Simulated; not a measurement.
**Step by step: reaction energy**

We look at the reaction energy. Reaction: Se (P3₁21) + Sn (white tin) → SnSe (Pnma). The sign is products less reactants.

SnSe (Pnma), 32 atoms in the cell, a perfect crystal, as a 1 × 2 × 2 supercell of the conventional cell. Conventional cell: a = 11.485 Å, b = 4.166 Å, c = 4.390 Å, α = 90.00°, β = 90.00°, γ = 90.00°.

Method: PAW, neutral cells at 0 K with nuclei at rest, on structures from PBE+D3(BJ). The program runs with its default PAW set. Other levels take these structures. The lattices are those relaxed with PBE+D3(BJ), so at other levels the solids can be strained, which adds to the spread. The runs are scalar-relativistic, without spin-orbit coupling.

Total energies of the cells in eV, at zero smearing width. They compare only within one column; the weights balance every element.

| cell | atoms | weight | PBE+D3(BJ) | LDA |
|---|---|---|---|---|
| SnSe (Pnma) | 32 | +1 | -183917.91535 | -180218.09303 |
| Se (P3₁21) | 3 | −16/3 | -16408.21898 | -16149.75143 |
| Sn (white tin) | 2 | −8 | -12049.10482 | -11759.05431 |

PBE+D3(BJ): (-183917.91535) − 16/3 × (-16408.21898) − 8 × (-12049.10482) = -14.576 eV; dividing by 16 gives -0.91 eV.

LDA: (-180218.09303) − 16/3 × (-16149.75143) − 8 × (-11759.05431) = -13.651 eV; dividing by 16 gives -0.85 eV.

What follows from the PBE+D3(BJ) value: Per mole of the reaction as written, -0.911 eV × 96.485 = -87.9 kJ.
